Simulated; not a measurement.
## Grüneisen parameter of some group-IV and III-V semiconductors and other pnictides: functionals against measurement

Computed: quasi-harmonic values at 300 K, zero-point motion included; plane waves, PAW, no spin-orbit coupling.

| crystal | LDA | PBE | measured |
|---|---|---|---|
| InP in the zinc blende structure | 0.61 | 0.73 | 0.60 |
| diamond C | 0.77 | 0.80 | 0.75 |
| AlP in the zinc blende structure | 0.47 | 0.56 | 0.75 |
| AlAs in the zinc blende structure | 0.55 | 0.63 | 0.66 |
| zinc blende GaP | 0.72 | 0.79 | 0.75 |

Problem. What are the mean and median signed errors and the mean absolute error of each functional over these crystals, which is its worst case, and is the sign systematic?

Solution. LDA: mean -11 %, median -4 %, mean absolute 12 %, worst AlP (-37 %), too high in 2 of 5. PBE: mean +1 %, median +5 %, mean absolute 13 %, worst AlP (-25 %), too high in 3 of 5. Neither functional's sign is systematic, and their mean absolute errors are too close to rank the two on this sample. These misses include whatever the vibrational approximation and the meshes add; that part was not separated from the functional's. The source of the Grüneisen parameter states no temperature.

How the rows were picked: 5 drawn at random from 8 crystals of this class, out of a list of well-known materials fixed without regard to these values, that have a measured value near 300 K, finished at all these levels with no failed check and kept their space group (4 more lack a level or, for metals, share no mesh). Not counted are runs whose study broke down (unstable modes, extrapolation, over 7 % swelling), metals on 2×2×2 phonon meshes and crystals kept out of this collection; none was dropped for the size of its miss. The first recommended value of the table was taken, not the nearest; crystal-database cells and sources from 2025 on were not used.

Measured values: Cormac Toher, Corey Oses, Jose J. Plata et al., Physical Review Materials (2017), arXiv:1611.05714.

The PAW data sets were generated under PBE and serve the other functionals too.
